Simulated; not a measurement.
A calculation on AlB2-type YSi2 returned lattice constant a 4.102 Å, lattice parameter c 3.958 Å, equilibrium volume per atom 19.23 Å³/atom.

Problem. Which level of theory produced these numbers?
A) r²SCAN
B) r²SCAN-D4
C) r²SCAN+rVV10
D) PBE

Solution. D, PBE

The others give: r²SCAN 4.068 Å, 3.999 Å, 19.10 Å³/atom; r²SCAN+rVV10 4.065 Å, 3.978 Å, 18.97 Å³/atom; r²SCAN-D4 4.059 Å, 3.976 Å, 18.91 Å³/atom.

Unless a cell is named, each level is at its own relaxed cell (PBE 19.23, r²SCAN 19.10, r²SCAN-D4 18.91, r²SCAN+rVV10 18.97 Å³/atom).

The crystal itself was run without spin with r²SCAN, r²SCAN+rVV10, r²SCAN-D4; a magnetic state was not tried in these runs.

Caveats: the cell is an ideal, fully stoichiometric one, whereas real AlB2-type yttrium disilicide has silicon vacancies; the relaxation could not lower the start's symmetry, so the cell can be a saddle point above a distorted one (r²SCAN, r²SCAN+rVV10, r²SCAN-D4, PBE). The program's density-functional and Hartree–Fock values are scalar-relativistic unless marked +SOC, with PAW data made under PBE.
